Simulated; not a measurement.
Functionals compared on the (10-10) surface of alpha quartz in its 1x1 cell (cut with top plane O, bottom plane O), outermost plane spacing 0.69 Å in the ideal cut, in the program (plane waves, PAW). The structure was relaxed with PBE; the other rows are single points on it, each with its references at the same level. Cutoff 420 eV (500 eV for r2SCAN). Ionisation potential less electron affinity is the bulk band gap; PBE's edges come from a band calculation, the others move with the bulk's levels on the slab's mesh. HSE06 used the coarser mesh 3x3x1.

Set-up: 24 atoms, O16Si8, 10.8 Å thick at the start; mesh 5x5x1; 0.025 eV smearing; dipole correction on; all atoms relaxed; start symmetry kept, larger cells not searched; no spin, no spin-orbit, no U. These notes are the PBE run's.

```
functional  surface energy (J/m²)  ionisation potential (eV)  electron affinity (eV)           rough cost of the single point
----------  ---------------------  -------------------------  ----------------------  ---------------------------------------
PBE                          2.36                       9.76                    4.08                                        –
LDA                          2.67                      10.04                    4.59  about 2.1 core-minutes (a rough figure)
PBEsol                       2.49                       9.78                    4.20  about 2.2 core-minutes (a rough figure)
RPBE                         2.22                       9.67                    3.77  about 2.1 core-minutes (a rough figure)
r2SCAN                        [?]                        [?]                     [?]              very roughly 4 core-minutes
HSE06                        2.61                      11.15                    3.64             very roughly 23 core-minutes
```

**Question.** Some entries are withheld; supply them.

**Answer.** 
- r2SCAN, surface energy (J/m²): 2.65
- r2SCAN, ionisation potential (eV): 10.23
- r2SCAN, electron affinity (eV): 3.91

The program is an electronic-structure code.
